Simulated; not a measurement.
Seebeck coefficient (μV/K, mean over directions) of p-type SrO (Fm-3m) against carrier density, the program with PBEsol, rigid bands. Computed gap 3.20 eV; densities at which minority carriers matter at this gap, or further valleys turn the trend, are left out. Conductivity mass 1.33 mₑ (harmonic mean over directions), N_v = 2.5e20 cm⁻³ at 300 K.

```csv
hole density,300 K,500 K
1e16 cm⁻³,1126,1226
1e17 cm⁻³,927,1028
1e18 cm⁻³,729,(withheld)
3e18 cm⁻³,634,734
1e19 cm⁻³,531,631
3e19 cm⁻³,438,(withheld)
1e20 cm⁻³,338,434
3e20 cm⁻³,255,343
1e21 cm⁻³,181,(withheld)
```

### Question
Fill in the missing entries.

### Answer

- 1e18 cm⁻³, 500 K: 829
- 3e19 cm⁻³, 500 K: 537
- 1e21 cm⁻³, 500 K: 249

Rigid bands with a gap fixed in temperature, one relaxation time for all states, no polarons or phonon drag, and whether or not such doping can be reached. Spin-orbit coupling is left out; where it splits the top of the valence band, N_v and the p-type Seebeck coefficient come out somewhat high without it.
